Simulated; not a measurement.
Antifluorite Rb2S, treated with PBE0 (PAW).

Settings: plane-wave cutoff 500 eV, 6×6×6 k mesh, gaussian smearing 0.02 eV, scalar-relativistic PAW data made under PBE.

Cell (relaxed with r²SCAN):

Rb$_{2}$S is taken in the cubic space group Fm-3m (No. 225), the anti-fluorite structure, Pearson symbol cF12. Lattice parameters: a = 7.7736 Å, b = 7.7736 Å, c = 7.7736 Å, α = 90.00°, β = 90.00°, γ = 90.00°. Rb on 8c is surrounded by 4 S at 3.366 Å (tetrahedral). S on 4a sees 8 Rb at 3.366 Å (cubic). (Neighbours: up to the widest gap in distance over summed covalent radii, below 1.35, at either atom; cation-cation and far metal-metal contacts left out.)
(The calculation used a cell of 3 atoms; values per cell refer to that cell.)

Problem. Estimate the band gap that the calculation returns.

Solution. 
- band gap = 3.61 eV (on the SCF k mesh)

Spin–orbit coupling is not included.

The computed numbers hold no vibrational or temperature effects.

The result took around 4 core-minutes (rough).

The program is a quantum-chemistry and plane-wave code.
